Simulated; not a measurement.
A computed series for Ba: response to strain

Take Ba in the bcc (W type) structure (space group Im-3m, No. 229; a = 5.024 Å; relaxed with 0.1 eV smearing) as the base. Axes: x, y, z lie along the cube axes.

Strains are applied to the cell and any free atomic positions relax.

Method: PBE (plane waves to 420 eV, PAW, no spin-orbit coupling).

Notes on the quantities. energy relative to the base: free energy F.

```tsv
uniaxial strain ε_zz (%)	energy relative to the base (meV/atom)
0	0.0
0.5	?
1	0.2
1.5	0.5
2	0.9
2.5	1.3
3	1.9
```

Problem. Fit ΔE = Aε² + Bε³ (ε in %) to the rows shown and predict the withheld row.

Solution. Least squares on the printed values gives A = 0.230 and B = -0.0066 meV/atom (largest residual 0.0 meV/atom); this predicts 0.1 meV/atom, and the run gives 0.1 meV/atom, in agreement.

Whether these cells are dynamically stable was not tested.

The program is a quantum-chemistry and plane-wave code.
